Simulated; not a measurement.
The reference is MoSi2 (space group I4/mmm, No. 139; a = 3.217 Å, c = 7.875 Å; relaxed with 0.1 eV smearing). Axes: x, y, z lie along a, b, c of the conventional cell.

All numbers come from PBE (PAW; 420 eV plane waves; no spin-orbit coupling).

Before the change:

The pressure is 0.0 GPa and the shortest interatomic distance is 2.597 Å.

Now apply this change: uniaxial strain ε_xx = +2.50 %, all other strain components held at zero, atoms relaxed at fixed cell.

Question: Estimate the effect on the energy relative to the base, pressure and shortest interatomic distance.

Answer: The energy rises by 9.9 meV/atom; the pressure (mean of the normal stresses, compression positive) goes from zero to -4.5 GPa; the shortest interatomic distance shrinks by 0.0048 Å (2.597 Å → 2.593 Å).

No phonon test of stability was made. All final runs are without spin polarisation.
